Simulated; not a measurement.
Starting structure for O on the (0001) surface of wurtzite AlN (2x2 N adatom at H3; a constructed slab, bottom: 3 H on 4 bottom sites), one in a cell of 34 Å², started at the site 'over Al at depth 1.1 Å #2'.

Host crystal: wurtzite AlN, with a band gap (PBE, scalar-relativistic without spin-orbit coupling).

```xyz
45
Lattice="6.2605 0.0000 0.0000 -3.1303 5.4218 0.0000 0.0000 0.0000 32.0000" Properties=species:S:1:pos:R:3 pbc="T T T"
N      1.5665     0.9028    10.7996
N      4.6936     0.9027    10.7997
N     -0.0001     3.6165    10.7997
N      3.1303     3.6145    10.7972
Al     0.0000     1.8073    11.4022
Al     3.1301     1.8832    11.3727
Al    -1.6310     4.4803    11.3727
Al     1.6309     4.4802    11.3706
N      0.0000     1.8073    13.2825
N      3.1303     1.8073    13.2825
N     -1.5651     4.5181    13.2825
N      1.5651     4.5181    13.2825
Al     1.5651     0.9036    13.8770
Al     4.6954     0.9036    13.8770
Al     0.0000     3.6145    13.8770
Al     3.1303     3.6145    13.8770
N      1.5623     0.9053    15.7584
N      4.6978     0.9104    15.7803
N     -0.0046     3.6090    15.7803
N      3.1346     3.6120    15.7816
Al     0.0167     1.7976    16.4084
Al     3.1133     1.7979    16.4016
Al    -1.5655     4.5375    16.4016
Al     1.5651     4.5182    16.3790
N      0.0302     1.7898    18.3049
N      3.0992     1.7894    18.3009
N     -1.5652     4.5539    18.3009
N      1.5642     4.5186    18.2673
Al     1.5651     0.9036    19.1239
Al     4.6944     0.9260    18.8497
Al    -0.0199     3.6042    18.8497
Al     3.1491     3.6036    18.8477
N      1.5646     0.9039    21.1986
N      4.6946     0.8730    20.7140
N      0.0262     3.6305    20.7140
N      3.1035     3.6299    20.7123
Al    -0.2048     1.9255    21.5929
Al     3.3336     1.9254    21.5929
Al    -1.5657     4.2830    21.5929
Al     1.5651     4.5182    20.9283
H      1.5564     0.9087     9.7713
H      4.7042     0.9096     9.7714
H     -0.0008     3.6039     9.7714
N     -1.5661     2.7114    22.6575
O      3.3336     1.9254    23.5175
```

The numbers are results of PBE (plane waves to 420 eV, PAW), not measurements.

Model: 45-atom slab, 12.9 Å thick at the start with caps and adatoms under the adsorbate (thin: gaps and levels are the slab's own), 4x4x1 mesh, Fermi-Dirac 0.01 eV, dipole correction, 23 atoms held, the rest relaxed; no symmetry held; spin-polarised, no spin-orbit, no U, no dispersion correction. Held atoms (counted from 1): 1, 2, 3, 4, 5, 6, 7, 8, 9, 10, 11, 12, 13, 14, 15, 16, 17, 18, 19, 20, 41, 42, 43.

### Question
Which atoms move most when this structure relaxes, how far, and what energy is gained?

### Answer
the energy falls by 1.46 eV; the adsorbate paired with a surface N atom. The run ends with a moment of 0.0 μB a cell, a value that depends on the mesh. At the end it is bonded to Al + N. In PBE it is, or lies within 0.03 eV of, the lowest of the starts that converged. Moves over a fifth of the largest (Å, atoms counted from 1):

```
atom     Δx     Δy     Δz
----  -----  -----  -----
O45    0.41   0.24  -0.29
N44    0.26   0.15   0.04
Al38  -0.15  -0.08  -0.02
N33   -0.04  -0.03  -0.12
```

Path of the relaxation:

| step | E − E_final (eV) |
|---|---|
| 1 | 1.463 |
| 2 | 0.673 |
| 3 | 0.180 |
| 4 | 0.070 |
| 5 | 0.013 |
| 6 | 0.000 |
| 7 | 0.000 |
